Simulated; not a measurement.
A self-consistent single point of PtAs2 (Pa-3, 12 atoms in the cell) with the unnamed code.

Level of theory: LDA (PW92), PAW files made with PBE (plane waves; the unnamed code).

The change in words: lattice scaled by 0.985. Reference geometry:
```xyz
12
Lattice="6.0297 0.0000 0.0000 0.0000 6.0297 0.0000 0.0000 0.0000 6.0297" Properties=species:S:1:pos:R:3 pbc="T T T"
As     3.7203     5.3242     0.7055
As     0.7055     3.7203     5.3242
As     3.7203     3.7203     3.7203
As     2.3094     2.3094     2.3094
As     5.3242     0.7055     3.7203
As     5.3242     2.3094     0.7055
As     0.7055     5.3242     2.3094
As     2.3094     0.7055     5.3242
Pt     0.0000     3.0149     3.0149
Pt     3.0149     0.0000     3.0149
Pt     0.0000     0.0000     0.0000
Pt     3.0149     3.0149     0.0000
```

Reference input (self-consistent single point, DFT, LDA (PW92), plane waves, PAW files made with PBE): basis.ecutwfc = 420 eV; kpoints.mp_grid.grid = 3 3 3; hamiltonian.xc = lda; hamiltonian.pseudopotentials = {kind: paw} (the program's default PAW files); scf.occupations.method = gaussian; scf.occupations.width = 0.02 eV. This run's input differs from it in these lines:

```diff
@@ -3,5 +3,5 @@
   lattice:
-    - [6.029700, 0.000000, 0.000000]
-    - [0.000000, 6.029700, 0.000000]
-    - [0.000000, 0.000000, 6.029700]
+    - [5.939254, 0.000000, 0.000000]
+    - [0.000000, 5.939254, 0.000000]
+    - [0.000000, 0.000000, 5.939254]
   atoms:
```

Log, with long lists cut:

```
SCF iter   1: F=—  HF=-87186.468193 eV  |F-HF|=—  |Δ(HF+E_count)|=         —  Δρ=9.88e-2  dr2=2.54e1  ethr=3.10e-3  ⟨swp⟩=6.0  Hψ=1593  notcnv=0
all-band conjugate gradients solve this SCF's bands
preconditioner: auto → Resta (q_TF=auto, 2.689 Å⁻¹)
SCF iter   2: F=—  HF=-87182.249721 eV  |F-HF|=—  |Δ(HF+E_count)|=    4.22e0  Δρ=4.54e-2  dr2=5.19e0  ethr=3.10e-3  ⟨swp⟩=2.0  Hψ=661  notcnv=0  defer=56
   [... lines left out ...]
SCF iter   5: F=—  HF=-87181.189818 eV  |F-HF|=—  |Δ(HF+E_count)|=   5.25e-3  Δρ=6.02e-4  dr2=6.58e-4  ethr=1.16e-6  ⟨swp⟩=2.0  Hψ=766  notcnv=0  defer=59
SCF iter   6: F=—  HF=-87181.189737 eV  |F-HF|=—  |Δ(HF+E_count)|=   8.16e-5  Δρ=1.34e-4  dr2=3.99e-5  ethr=3.43e-7  ⟨swp⟩=2.0  Hψ=565  notcnv=0  defer=59
SCF iter   7: F=—  HF=-87181.189725 eV  |F-HF|=—  |Δ(HF+E_count)|=   1.12e-5  Δρ=2.72e-5  dr2=1.19e-6  ethr=2.08e-8  ⟨swp⟩=2.0  Hψ=789  notcnv=0  defer=59
SCF iter   8: F=-87181.189726 eV  HF=-87181.189726 eV  |F-HF|=3.04e-9  |Δ(HF+E_count)|=   1.47e-7  Δρ=4.30e-6  dr2=3.36e-8  ethr=5.21e-11  ⟨swp⟩=10.2  Hψ=2358  notcnv=0
SCF 1 converged in 8 iterations: F = -87181.189726 eV  dr2 = 3.36e-8
Free energy (F): -87181.189726 eV
Internal energy: -87181.189726 eV  (E = F + TS)
E sigma→0 (E₀):  -87181.189726 eV
Fermi energy:    15.173856 eV
--- Forces (eV/Å), atoms counted from 1 ---
  atom   1  As    -0.05527733     0.05527733    -0.05527733
  atom   2  As    -0.05527733    -0.05527733     0.05527733
  atom   3  As    -0.05527733    -0.05527733    -0.05527733
  atom   4  As     0.05527733     0.05527733     0.05527733
  atom   5  As     0.05527733    -0.05527733    -0.05527733
  atom   6  As     0.05527733     0.05527733    -0.05527733
  atom   7  As    -0.05527733     0.05527733     0.05527733
  atom   8  As     0.05527733    -0.05527733     0.05527733
  atom   9  Pt     0.00000000    -0.00000000     0.00000000
   [... lines left out ...]
  atom  12  Pt     0.00000000    -0.00000000     0.00000000
--- Stress (GPa, compression-positive) ---
        0.311998      -0.000000       0.000000
       -0.000000       0.311998       0.000000
        0.000000       0.000000       0.311998
  P = ⅓ Tr σ = 0.3120 GPa (3.120 kbar)
  The stress holds the Pulay correction. Without it, at fixed plane waves, as pw.x and ABINIT print it: P = 0.2581 GPa
```

The run converged in 8 iterations. Against the reference run the free energy goes down by 16.3 meV/atom, the pressure goes from -6.42 to 0.31 GPa, the largest force goes from 0.146 to 0.096 eV/Å and the gap on the mesh goes from 0.511 to 0.690 eV.

The starting cell has typed, rounded lattice constants, without a prior relaxation at this level. Its lattice was rescaled by a random factor within 2.5 % of one. For this run, on top of that: lattice scaled by 0.985. Spin-orbit coupling is off. The unnamed code's pressure includes its estimate of the finite-basis (Pulay) stress.

Keys are those of the unnamed code.
